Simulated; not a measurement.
# A computed series for BeTe: response to strain

The parent structure is BeTe in the zinc blende structure (space group F-43m, No. 216).

```
BeTe
1.0
    0.00000     2.83188     2.83188
    2.83188     0.00000     2.83188
    2.83188     2.83188     0.00000
Te Be
1 1
Direct
  0.75000   0.75000   0.75000
  0.00000   0.00000   0.00000
```

Cartesian axes are those of the cell as printed.

Strains are applied to the cell and any free atomic positions relax; under stress the whole cell relaxes.

Levels (PAW, earlier PAW set): PBE (420 eV, no spin-orbit coupling); PBEsol (420 eV, no spin-orbit coupling).

The base cell above is that of PBE; each level relaxes its own structures.

| case | band gap, PBE | band gap, PBEsol |
|---|---|---|
| isotropic strain −1.33 % | 1.93 eV | 1.73 eV |
| isotropic strain +2.63 % | 2.20 eV | 2.02 eV |
| uniaxial stress, 2 GPa tension along z | 1.93 eV | 1.73 eV |
| tensor shear ε_yz = −1.97 % | 1.78 eV | 1.58 eV |
| uniaxial stress, 8 GPa compression along x | 0.68 eV | 0.42 eV |

PBE lies above PBEsol in every row, by 0.18 eV to 0.26 eV. They put the cases in the same order.

Spin-orbit coupling, missing from the scalar runs, can matter with Te. Beyond what the load breaks, stability against distortions was not tested.
